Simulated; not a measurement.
## Bare Co wire along [11-20], 9 atoms a period

All values below come from PBE (plane waves to 420 eV, PAW). Mesh 1×1×26. Collinear spin, started with parallel moments, and moments remain. One-dimensional cell, images about 11 Å apart. An idealised model, cut from the bulk lattice. Only distortions within the start's symmetry and period were free. No Hubbard term is applied. Fermi–Dirac width 0.05 eV. Buckling under compression is shut out by symmetry and the short period.

| Quantity | Result |
|---|---|
| period along the axis (9 atoms) | 2.427 Å |
| largest distance between nuclei across the axis | 5.69 Å |
| energy over the bulk Co | +978 meV/atom |
| net spin moment | 16.03 μB a period |
| PBE gap | none (under 0.01 eV) |
| axial stiffness dF/dε | 106 nN |

```xyz
9
Lattice="16.5000 0.0000 0.0000 0.0000 15.5000 0.0000 0.0000 0.0000 2.4271" Properties=species:S:1:pos:R:3 pbc="T T T"
Co     5.8698     5.7716     0.0000
Co     5.8698     9.7284     0.0000
Co     6.3899     7.7500     1.2135
Co     7.8998     5.7296     1.2135
Co     7.8998     9.7704     1.2135
Co     8.5773     7.7500     0.0000
Co     9.9881     5.8030     0.0000
Co     9.9881     9.6970     0.0000
Co    10.6891     7.7500     1.2135
```
